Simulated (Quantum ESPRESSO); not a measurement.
**Input and output of a self-consistent single point for BeSO₄ (I-4, 6 atoms in the cell) (Quantum ESPRESSO)**

Method: PBEsol, GBRV 1.5 ultrasoft (PBESOL) pseudopotentials (plane waves; Quantum ESPRESSO 7.5).

Input:

```fortran
&control
  calculation = 'scf',
  prefix = 'pwscf',
  outdir = './tmp',
  pseudo_dir = './',
  tprnfor = .true.,
  tstress = .true.,
/
&system
  ibrav = 0,
  nat = 6,
  ntyp = 3,
  ecutwfc = 40,
  ecutrho = 200,
  occupations = 'smearing',
  smearing = 'methfessel-paxton',
  degauss = 0.0036749,
/
&electrons
  conv_thr = 1.0d-9,
  mixing_beta = 0.3,
/
ATOMIC_SPECIES
S     32.0600  s_pbesol_v1.4.uspp.F.UPF
Be     9.0122  be_pbesol_v1.4.uspp.F.UPF
O     15.9990  o_pbesol_v1.2.uspp.F.UPF
CELL_PARAMETERS angstrom
  -2.2450000000     2.2450000000     3.4500000000
   2.2450000000    -2.2450000000     3.4500000000
   2.2450000000     2.2450000000    -3.4500000000
ATOMIC_POSITIONS bohr
S     0.0000000000    0.0000000000    0.0000000000
Be    0.0000000000    4.2424351498    3.2597775650
O    -1.0860633983    1.9854596501    1.6950843338
O    -2.2569754997    5.3284985481    4.8244707962
O     1.0860633983    6.4994106495    1.6950843338
O     2.2569754997    3.1563717514    4.8244707962
K_POINTS automatic
8 8 8  1 1 1
```

Output (repeated stretches shortened):

```
     Message from routine setup:
     using ibrav=0 with symmetry is DISCOURAGED, use correct ibrav instead
     G-vector sticks info
     --------------------
     sticks:   dense  smooth     PW     G-vecs:    dense   smooth      PW
     Sum        1235     991    303                22341    16011    2775

     bravais-lattice index     =            0
     lattice parameter (alat)  =       8.8601  a.u.
     unit-cell volume          =     469.3625 (a.u.)^3
     number of atoms/cell      =            6
     number of atomic types    =            3
     number of electrons       =        34.00
     number of Kohn-Sham states=           21
     kinetic-energy cutoff     =      40.0000  Ry
     charge density cutoff     =     200.0000  Ry
     scf convergence threshold =      1.0E-09
     mixing beta               =       0.3000
     number of iterations used =            8  plain     mixing
     Exchange-correlation= SLA  PW   PSX  PSC
                           (   1   4  10   8   0   0   0)

     crystal axes: (cart. coord. in units of alat)
               a(1) = (  -0.478826   0.478826   0.735834 )
               a(2) = (   0.478826  -0.478826   0.735834 )
               a(3) = (   0.478826   0.478826  -0.735834 )

     reciprocal axes: (cart. coord. in units 2 pi/alat)
               b(1) = (  0.000000  1.044222  0.679501 )
               b(2) = (  1.044222  0.000000  0.679501 )
               b(3) = (  1.044222  1.044222  0.000000 )

     ./s_pbesol_v1.4.uspp.F.UPF
     Pseudo is Ultrasoft + core correction, Zval =  6.0
     Using radial grid of  907 points,  6 beta functions with:
     Q(r) pseudized with  8 coefficients,  rinner =    1.300   1.300   1.300
                                                       1.300   1.300

     ./be_pbesol_v1.4.uspp.F.UPF
     Pseudo is Ultrasoft, Zval =  4.0
     Using radial grid of  769 points,  6 beta functions with:
     Q(r) pseudized with 10 coefficients,  rinner =    1.000   1.000   1.000
                                                       1.000   1.000

     ./o_pbesol_v1.2.uspp.F.UPF
     Pseudo is Ultrasoft + core correction, Zval =  6.0
     Using radial grid of  737 points,  5 beta functions with:
     Q(r) pseudized with  8 coefficients,  rinner =    0.900   0.900   0.900
                                                       0.900   0.900

     atomic species   valence    mass     pseudopotential
     S                 6.00    32.06000     S ( 1.00)
     Be                4.00     9.01220     Be( 1.00)
     O                 6.00    15.99900     O ( 1.00)

      4 Sym. Ops. (no inversion) found

   Cartesian axes

     site n.     atom                  positions (alat units)
         1        S      tau(   1) = (   0.0000000   0.0000000   0.0000000  )
         2        Be     tau(   2) = (   0.0000000   0.4788255   0.3679172  )
         3        O      tau(   3) = (  -0.1225793   0.2240904   0.1913169  )
         4        O      tau(   4) = (  -0.2547352   0.6014049   0.5445174  )
         5        O      tau(   5) = (   0.1225793   0.7335607   0.1913169  )
         6        O      tau(   6) = (   0.2547352   0.3562462   0.5445174  )

     number of k points=    76  Methfessel-Paxton smearing, width (Ry)=  0.0037
                       cart. coord. in units 2pi/alat
        k(    1) = (   0.1305277   0.1305277   0.0849376), wk =   0.0312500
        k(    2) = (   0.2610554   0.2610554   0.0849376), wk =   0.0312500
        k(    3) = (   0.3915831   0.3915831   0.0849376), wk =   0.0312500
   [... 73 lines left out ...]

     Dense  grid:    22341 G-vectors     FFT dimensions: (  40,  40,  40)

     Smooth grid:    16011 G-vectors     FFT dimensions: (  36,  36,  36)

     Initial potential from superposition of free atoms

     starting charge      33.9998, renormalised to      34.0000

     Self-consistent Calculation

     iteration #  1     ecut=    40.00 Ry     beta= 0.30
     Davidson diagonalization with overlap
     ethr =  1.00E-02,  avg # of iterations =  3.1

     total energy              =    -181.03349210 Ry
     estimated scf accuracy    <       1.48500741 Ry

     iteration #  2     ecut=    40.00 Ry     beta= 0.30
     Davidson diagonalization with overlap
     ethr =  4.37E-03,  avg # of iterations =  2.0

     total energy              =    -181.24564353 Ry
     estimated scf accuracy    <       0.07534192 Ry

     iteration #  3     ecut=    40.00 Ry     beta= 0.30
     Davidson diagonalization with overlap
     ethr =  2.22E-04,  avg # of iterations =  6.1

     total energy              =    -181.25920546 Ry
     estimated scf accuracy    <       0.01975928 Ry

   [... 7 blocks of this kind left out ...]

     iteration # 11     ecut=    40.00 Ry     beta= 0.30
     Davidson diagonalization with overlap
     ethr =  3.02E-10,  avg # of iterations =  3.2

     total energy              =    -181.26196647 Ry
     estimated scf accuracy    <          1.2E-09 Ry

     iteration # 12     ecut=    40.00 Ry     beta= 0.30
     Davidson diagonalization with overlap
     ethr =  3.42E-12,  avg # of iterations =  4.4

     End of self-consistent calculation

          k = 0.1305 0.1305 0.0849 (  1999 PWs)   bands (ev):

   -93.5878 -20.7407 -16.5296 -16.3972 -16.3369  -8.2109  -5.1935  -4.9892
    -4.4731  -1.2802  -0.6638  -0.1435   0.1606   0.3041   0.8777   1.7028
     1.7220   9.1368  10.1891  10.8938  11.0207

          k = 0.2611 0.2611 0.0849 (  2000 PWs)   bands (ev):

   -93.5878 -20.6630 -16.6263 -16.5197 -16.3395  -7.8830  -5.3940  -4.7441
    -4.2619  -1.4106  -0.7115  -0.4929  -0.0985   0.1715   1.1178   1.6919
     1.7407   9.7417  10.4263  10.7979  11.3171

   [... 74 blocks of this kind left out ...]

     the Fermi energy is     5.7345 ev

!    total energy              =    -181.26196652 Ry
     estimated scf accuracy    <          1.5E-10 Ry
     smearing contrib. (-TS)   =       0.00000000 Ry
     internal energy E=F+TS    =    -181.26196652 Ry

     The total energy is F=E-TS. E is the sum of the following terms:
     one-electron contribution =    -107.91185966 Ry
     hartree contribution      =      65.36971537 Ry
     xc contribution           =     -42.72108273 Ry
     ewald contribution        =     -95.99873950 Ry

     convergence has been achieved in  12 iterations

     Forces acting on atoms (cartesian axes, Ry/au):

     atom    1 type  1   force =     0.00000000    0.00000000    0.00000000
     atom    2 type  2   force =     0.00000000    0.00000000    0.00000000
     atom    3 type  3   force =    -0.00961215   -0.04230351   -0.06531698
     atom    4 type  3   force =    -0.04230351    0.00961215    0.06531698
     atom    5 type  3   force =     0.00961215    0.04230351   -0.06531698
     atom    6 type  3   force =     0.04230351   -0.00961215    0.06531698

     Total force =     0.156822     Total SCF correction =     0.000042

          total   stress  (Ry/bohr**3)                   (kbar)     P=       16.85
   0.00025928   0.00000000   0.00000000           38.14        0.00        0.00
   0.00000000   0.00025928   0.00000000            0.00       38.14        0.00
   0.00000000   0.00000000  -0.00017483            0.00        0.00      -25.72

   JOB DONE.
```

The run converged in 12 iterations.

The starting cell comes from a database of published, mostly measured structures (it also holds non-ambient and calculated ones), without a prior relaxation at this level. Forces in this geometry exceed 1 eV/Å.
